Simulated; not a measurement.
**Cs2AgBiBr6: uniaxial strain ε_zz = −4.09 %**

The reference is Cs₂AgBiBr₆ (space group Fm-3m, No. 225; a = 11.477 Å). Axes: x, y, z lie along the cube axes.

One thing is altered: the cell is compressed by 4.09 % along z with no lateral relaxation, atoms relaxed at fixed cell.

Method: PBE, no spin-orbit coupling. Settings: 5×5×5 k-points, 0.05 eV Fermi–Dirac smearing.

| quantity | base | changed | shift |
|---|---|---|---|
| space group | Fm-3m (No. 225) | I4/mmm (No. 139) | – |
| shortest interatomic distance | 2.854 Å | 2.676 Å | -0.178 Å |
| energy relative to the base (free energy F) | 0 meV/atom | +8.0 meV/atom | +8.0 meV/atom |
| pressure (mean of the normal stresses, compression positive) | 0.00 GPa | 1.09 GPa | +1.085 GPa |
| band gap | 1.32 eV | 1.10 eV | -0.22 eV |
| gap character | – | indirect, M → N | – |
| smallest direct gap | 2.30 eV | 2.36 eV | +0.06 eV |
| hole mass | 0.21 mₑ along k, 0.81 mₑ across (at X) | 0.18 mₑ along k, 0.56 mₑ across (at X) | – |
| largest internal atomic displacement | – | 0.061 Å | – |
| stress (xx, yy, zz, yz, xz, xy; compression positive) | – | (0.71, 0.71, 1.85, 0.00, 0.00, 0.00) GPa | – |

With Bi present, leaving out spin-orbit coupling can change the band edges. Masses are band curvatures over ±0.01 Å⁻¹ around the edge. Along k means along the line from Γ to the band edge. Stability against distortions was not tested. k-point labels follow each cell's own Brillouin zone.
